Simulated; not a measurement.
# TlCl: response to strain

The parent structure is TlCl in the CsCl type structure (space group Pm-3m, No. 221).

```yaml
crystal:
  lattice:
    - [3.90007, 0.00000, 0.00000]
    - [0.00000, 3.90007, 0.00000]
    - [0.00000, 0.00000, 3.90007]
  atoms:
    - { symbol: Tl, position: [0.00000, 0.00000, 0.00000] }
    - { symbol: Cl, position: [0.50000, 0.50000, 0.50000] }
```

Cartesian axes are those of the cell as printed.

Strains are applied to the cell and any free atomic positions relax.

The values are results of PBE, PAW, 420 eV (spin-orbit coupling left out), not measurements.

Notes on the quantities. pressure: mean of the normal stresses, compression positive.

| change | pressure | electron mass | hole mass | band gap |
|---|---|---|---|---|
| base | 0.00 GPa | 0.18 mₑ along k, 0.31 mₑ across (at X) | 0.31 mₑ along k, 0.64 mₑ across (at X) | 2.20 eV |
| uniaxial strain ε_zz = −3.00 % | 0.72 GPa | 0.16 mₑ along k, 0.30 mₑ across (at X) | 0.55 mₑ along x, 0.28 mₑ along y, 0.72 mₑ along z (at X) | 1.99 eV |
| uniaxial strain ε_zz = −2.00 % | 0.46 GPa | 0.17 mₑ along k, 0.31 mₑ across (at X) | 0.58 mₑ along x, 0.29 mₑ along y, 0.69 mₑ along z (at X) | 2.06 eV |
| uniaxial strain ε_zz = −1.50 % | 0.34 GPa | 0.17 mₑ along k, 0.31 mₑ across (at X) | 0.59 mₑ along x, 0.30 mₑ along y, 0.67 mₑ along z (at X) | 2.09 eV |
| uniaxial strain ε_zz = −1.00 % | 0.22 GPa | 0.18 mₑ along k, 0.31 mₑ across (at X) | 0.61 mₑ along x, 0.30 mₑ along y, 0.66 mₑ along z (at X) | 2.13 eV |
| uniaxial strain ε_zz = +0.50 % | -0.11 GPa | 0.18 mₑ along k, 0.31 mₑ across (at X) | 0.31 mₑ along k, 0.65 mₑ across (at X) | 2.19 eV |
| uniaxial strain ε_zz = +1.00 % | -0.22 GPa | 0.18 mₑ along k, 0.32 mₑ across (at X) | 0.32 mₑ along k, 0.65 mₑ across (at X) | 2.19 eV |
| uniaxial strain ε_zz = +1.50 % | -0.32 GPa | 0.18 mₑ along k, 0.32 mₑ across (at X) | 0.32 mₑ along k, 0.66 mₑ across (at X) | 2.18 eV |
| uniaxial strain ε_zz = +2.50 % | -0.52 GPa | 0.19 mₑ along k, 0.32 mₑ across (at X) | 0.34 mₑ along k, 0.68 mₑ across (at X) | 2.17 eV |
| uniaxial strain ε_zz = +3.00 % | -0.61 GPa | 0.33 mₑ along x, 0.19 mₑ along y, 0.31 mₑ along z (at X) | 0.34 mₑ along k, 0.68 mₑ across (at X) | 2.17 eV |

With Tl present, leaving out spin-orbit coupling can change the band edges. Effective masses come from finite differences of ±0.01 Å⁻¹. Along k means along the line from Γ to the band edge. Whether these cells are dynamically stable was not tested.
